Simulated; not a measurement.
For TeO2 (Pbca, No. 61), PBE-D4 (plane waves, PAW) gives:

- cohesive energy: 4.12 eV/atom
- band gap: 2.12 eV

Task: What does PBE0 (plane waves, PAW) give for the same quantities?

Result: 
- cohesive energy: 3.48 eV/atom (shrinks by 0.64 eV/atom)
- band gap: 4.31 eV (increases by 2.19 eV)

Changes are worked out from the printed values.

Unless a cell is named, each level is at its own relaxed cell (PBE-D4 15.22, PBE0 16.53 Å³/atom).

Levels without +SOC leave out spin–orbit coupling, which shifts energies and cells of such heavy elements.

Levels without +SOC have no spin–orbit coupling; where heavier elements are present it shifts gaps, mostly down, and can invert bands. Density-functional gaps are differences of (generalised) Kohn–Sham levels.

The program's density-functional and Hartree–Fock values are scalar-relativistic unless marked +SOC, with PAW data made under PBE.
